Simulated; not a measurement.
The reference is ZnS in the wurtzite structure (space group P6_3mc, No. 186; a = 3.8451 Å, c = 6.3057 Å). Axes: x lies along a and z along c of the hexagonal cell.

Now apply this change: the cell is compressed by 0.94 % along x with no lateral relaxation; the atoms relax in the strained cell.

Level of theory: PBE, PAW, 420 eV (without spin-orbit coupling), earlier PAW set.

### Question
Give the band edges at the high-symmetry points of the new zone, measured from its valence-band maximum.

### Answer
| point | valence edge (eV) | conduction edge (eV) |
|---|---|---|
| Γ | 0.00 | 2.08 |
| Y | -0.84 | 3.74 |
| C₀ | -2.06 | 4.27 |
| Σ₀ | -2.06 | 4.27 |
| Z | -0.44 | 3.49 |
| A₀ | -1.36 | 4.41 |
| E₀ | -1.36 | 4.41 |
| T | -1.54 | 3.52 |
| S | -0.90 | 3.63 |
| R | -1.60 | 3.49 |

The gap is 2.08 eV, direct at Γ.

Whether these cells are dynamically stable was not tested. k-point labels follow each cell's own Brillouin zone.
